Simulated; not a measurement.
# Several settings converged on Al₃Sc (P4mm, 4 atoms in the cell)

```xyz
4
Lattice="4.0877 0.0000 0.0000 0.0000 4.0877 0.0000 0.0000 0.0000 4.0877" Properties=species:S:1:pos:R:3 pbc="T T T"
Sc     0.0000     0.0000     0.0500
Al     0.0000     2.0438     2.0438
Al     2.0438     0.0000     2.0438
Al     2.0438     2.0438     0.0000
```

Base method: PBE (plane waves, PAW).

Base settings: basis.ecutwfc = 420 eV; kpoints.mp_grid.grid = 8 8 8; hamiltonian.xc = pbe; hamiltonian.pseudopotentials = {kind: paw} (the program's default PAW files); scf.occupations.method = fermi_dirac; scf.occupations.width = 0.1 eV.

The count of work is k-points × plane waves × bands × iterations; it is no time. 

**The k-point mesh at a smearing width of 0.05 eV**

In this ladder: scf.occupations.width = 0.05 eV.

The second cell is the first with its lattice scaled by 0.98.

Only quantities that move along the ladder and can be compared are tabulated.

```csv
kpoints.mp_grid.grid,free energy less the last step's (meV/atom),energy of the compressed cell less the first (meV/atom),pressure (GPa),largest difference of a force vector from the last step's (eV/Å),count of work / last
3 3 3,42.45,26.71,1.26,0.012,0.011
4 4 4,29.65,27.04,1.44,0.005,0.033
5 5 5,-2.94,25.86,1.14,0.011,0.033
6 6 6,2.81,25.93,1.18,0.003,0.073
7 7 7,-0.38,26.23,1.19,0.002,0.073
9 9 9,1.48,26.60,1.26,0.000,0.14
11 11 11,-0.46,26.36,1.22,0.000,0.23
16 16 16,-0.14,26.43,1.23,0.000,0.74
19 19 19,0.00,26.44,1.24,0.000,1.0
```

Coarsest kpoints.mp_grid.grid that holds the energy of the compressed cell less the first within 0.2 meV/atom of the last step, with all finer ones: 9 9 9, at 0.14 of the last step's count of work; the step before is off by 0.22 meV/atom.

Coarsest kpoints.mp_grid.grid that holds the forces within 0.01 eV/Å of the last step, with all finer ones: 6 6 6, at 0.073 of the last step's count of work; the step before is off by 0.011 eV/Å.

The energy difference between the two cells stays within 1 meV/atom of the last step's from 3 3 3 on, the total only from 11 11 11 on: much of the error is common to both cells and cancels.

**The width of Gaussian smearing**

In this ladder: kpoints.mp_grid.grid = 13 13 13; scf.occupations.method = gaussian.

Narrow widths need finer meshes than wide ones, so the last steps can hold mesh noise.

Only quantities that move along the ladder and can be compared are tabulated; pressure and forces are left out, as mesh noise rules them at narrow widths.

| scf.occupations.width | free energy less the last step's (meV/atom) | energy extrapolated to zero width less the last step's (meV/atom) |
|---|---|---|
| 1 eV | -89.86 | 8.92 |
| 0.5 eV | -20.44 | 0.73 |
| 0.3 eV | -7.06 | 0.15 |
| 0.2 eV | -2.98 | 0.13 |
| 0.1 eV | -0.54 | 0.07 |
| 0.05 eV | 0.00 | 0.00 |

Widest scf.occupations.width that holds the energy extrapolated to zero width within 2 meV/atom of the last step, with all finer ones: 0.5 eV; the step before is off by 8.9 meV/atom.

Widest scf.occupations.width that holds the free energy within 2 meV/atom of the last step, with all finer ones: 0.1 eV; the step before is off by 3.0 meV/atom.

The extrapolation to zero width removes most of the smearing's effect on the energy.

**The mesh under tetrahedron occupations**

In this ladder: scf.occupations.method = tetrahedron; scf.occupations.width = default.

Only quantities that move along the ladder and can be compared are tabulated.

```tsv
kpoints.mp_grid.grid	free energy less the last step's (meV/atom)	pressure (GPa)	count of work / last
4 4 4	-13.42	1.27	0.035
5 5 5	-3.85	1.24	0.033
7 7 7	-0.84	1.15	0.073
8 8 8	-0.95	1.22	0.14
10 10 10	-0.20	1.20	0.23
12 12 12	-0.18	1.21	0.36
15 15 15	-0.07	1.22	0.52
19 19 19	0.00	1.21	1.0
```

Coarsest kpoints.mp_grid.grid that holds the free energy within 2 meV/atom of the last step, with all finer ones: 7 7 7, at 0.073 of the last step's count of work; the step before is off by 3.8 meV/atom.

Coarsest kpoints.mp_grid.grid that holds the pressure within 0.05 GPa of the last step, with all finer ones: 8 8 8, at 0.14 of the last step's count of work; the step before is off by 0.06 GPa.

On the base run: the starting cell has typed, rounded lattice constants, without a prior relaxation at this level. Its lattice was rescaled by up to half a per cent. One atom was moved a little off its site on purpose. The program's pressure includes its estimate of the finite-basis (Pulay) stress.

Left out of this page: 2 runs of the series outside the window shown, repeating another row's setting, or not comparable.

Keys are those of the program.
